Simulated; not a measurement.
A run: TaC with a change (biaxial strain −3.51 %, plane normal [001]); PBE, spin-orbit coupling left out.

Input:

Input:
```yaml
crystal:
  lattice:
    - [3.0538203758, 0, 0]
    - [0, 3.0538203758, 0]
    - [1.5269101879, -1.5269101879, 2.2772040256]
  atoms:
    - { symbol: C, position: [0, 0, 0] }
    - { symbol: Ta, position: [0.5, 0.5, 0] }
basis: { ecutwfc: 420, ecutrho_ratio: 4, xc_grid: 2, fft_grid_basis: typed }
kpoints: { mp_grid: { grid: [22, 22, 22] } }
hamiltonian:
  xc: pbe
  dispersion: none
  pseudopotentials: { kind: paw }
scf: { occupations: { method: fermi_dirac, width: 0.1 } }
relax: { f_tol: 0.005, max_steps: 50, cell: { stress_tol: 0.01, fix: [a, b, gamma] } }
output: { forces: true, stress: true }
checkpoint: { write: state.ck, write_every: 1000 }
```

Output (explanatory and most iteration lines left out):

```
Relaxation: its limit of steps is 50 (relax.max_steps)
Pseudopotential: C, paw, valence charge 4
Pseudopotential: Ta, paw, valence charge 13
Crystal: 2 atoms, lattice volume = 21.237 Å³
Basis set: ecut = 420 eV, 411 PW (Γ), exchange–correlation on 48×48×48 points (8 copies of the dense FFT grid, shifted against one another)
Bands: 13, of which v1, the nominal top of the filled ones, is band 9 counted from 1 (8 counted from 0)
Symmetry: 16 space group operations
Space group: I4/mmm (ITA 139), of the structure as read, at distance tolerance 2.8e-5 Å
k-points: 834 of 10648
Functional: x = pbe(κ = 0.804, μ = 0.2195149727645171), c = pbe(β = 0.06672455060314922)
SCF iter   1: F=—  HF=-10184.237110 eV  |F-HF|=—  |Δ(HF+E_count)|=         —  Δρ=1.88e-3  dr2=3.73e-4  ethr=1.77e-3  ⟨swp⟩=5.6  Hψ=57929  notcnv=0
SCF iter   2: F=—  HF=-10184.237111 eV  |F-HF|=—  |Δ(HF+E_count)|=   7.97e-7  Δρ=1.23e-3  dr2=1.90e-4  ethr=2.20e-6  ⟨swp⟩=2.2  Hψ=21758  notcnv=0
SCF 1 converged in 6 iterations: F = -10184.237187 eV  dr2 = 8.86e-10
relax step   1: F+E_penalty+E_count = -10184.23718747 eV  Δ(F+E_penalty+E_count) = +0.000e0 eV  max|allowed force component| = 2.268e-30 eV/Å  Δτ_max = 0.0000 Å  P = +21.800 GPa  Ω = 21.237 Å³  fix = [a, b, gamma]  reactions: a +34.293, b +34.293 GPa  (6 SCF iters, dr2 threshold 1.00e-7 eV, accepted)
[... steps on the carried basis left out ...]
relax step   6: F+E_penalty+E_count = -10184.23817365 eV  Δ(F+E_penalty+E_count) = -1.226e-6 eV  max|allowed force component| = 4.536e-29 eV/Å  Δτ_max = 0.0000 Å  P = +23.359 GPa  Ω = 21.138 Å³  energy of the carried Pulay correction = +1.188e-6 eV  fix = [a, b, gamma]  reactions: a +35.039, b +35.039 GPa  (7 SCF iters, dr2 threshold 1.01e-9 eV, accepted)
Crystal: 2 atoms, lattice volume = 21.138 Å³
SCF iter   1: F=—  HF=-10184.238171 eV  |F-HF|=—  |Δ(HF+E_count)|=         —  Δρ=6.15e-7  dr2=8.47e-11  ethr=6.99e-8  ⟨swp⟩=3.3  Hψ=87130  notcnv=0
SCF iter   2: F=—  HF=-10184.238171 eV  |F-HF|=—  |Δ(HF+E_count)|=   3.62e-7  Δρ=3.53e-7  dr2=2.76e-11  ethr=4.98e-13 (applied; sched 1.00e-12)  ⟨swp⟩=3.7  Hψ=25253  notcnv=0
SCF 7 converged in 8 iterations: F = -10184.238171 eV  dr2 = 1.40e-15
SCF converged after 8 iterations
Free energy (F): -10184.238171 eV
Internal energy: -10184.218448 eV  (E = F + TS)
E sigma→0 (E₀):  -10184.228310 eV
Entropy (-TS):   -0.019724 eV (-9.862 meV/atom)
Fermi energy:    21.016841 eV
--- Forces (eV/Å), atoms counted from 1 ---
  atom   1  C      0.00000000     0.00000000     0.00000000
  atom   2  Ta     0.00000000    -0.00000000    -0.00000000
--- Stress (GPa, compression-positive) ---
       35.038801       0.000000       0.000000
        0.000000      35.038801       0.000000
        0.000000       0.000000      -0.000097
  P = ⅓ Tr σ = 23.3592 GPa (233.592 kbar)
--- Relaxed structure (5 steps of the walk, 5 accepted, 2 SCFs on fresh bases) ---
  cell:  # Å, volume = 21.1379 Å³
    - [3.0538203758, 0.0, 0.0]
    - [0.0, 3.0538203758, 0.0]
    - [1.5269101879, -1.5269101879, 2.2666031251089733]
  atoms:
    - { symbol: C, position: [-3.079406660830716e-38, -3.8492583261854316e-39, 0.0] }
    - { symbol: Ta, position: [0.49999999999999994, 0.49999999999999994, 0.0] }
```

Each relaxation kept the symmetry of its starting cell; stability was not tested.
